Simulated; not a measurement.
The reference is SiC in the zinc blende structure (space group F-43m, No. 216; a = 4.380 Å). Axes: x, y, z lie along the cube axes.

(Cell as relaxed with PBE.)

Levels (PAW, earlier PAW set): PBE (420 eV, spin-orbit coupling left out); r2SCAN (500 eV, spin-orbit coupling left out).

Each level relaxes its own structure.

```tsv
base	PBE	r2SCAN
volume per atom	10.50 Å³	10.34 Å³
lattice parameter a	4.380 Å	4.357 Å
band gap	1.37 eV	1.71 eV
```

Perturbation: the cell is stretched by 1.81 % along x with no lateral relaxation, atoms relaxed at fixed cell.

| quantity | PBE | r2SCAN |
|---|---|---|
| valence-band top at Γ (three highest levels, from the VBM) | 0.00, 0.00, -0.12 eV | ? |
| pressure (mean of the normal stresses, compression positive) | -3.71 GPa | ? |
| electron mass | 0.67 mₑ along k, 0.23 mₑ across (at X) | ? |

Given the PBE results, estimate those of r2SCAN.


- valence-band top at Γ (three highest levels, from the VBM), r2SCAN: 0.00, 0.00, -0.13 eV
- pressure (mean of the normal stresses, compression positive), r2SCAN: -3.96 GPa
- electron mass, r2SCAN: 0.64 mₑ along k, 0.23 mₑ across (at X)

PBE's pressure lies 0.25 GPa above r2SCAN's. Neither level is exact; r2SCAN is the comparison here, not a measurement.

The cells carry an imposed strain or load. Effective masses come from finite differences of ±0.01 Å⁻¹. Along k means along the line from Γ to the band edge. No phonon test of stability was made.
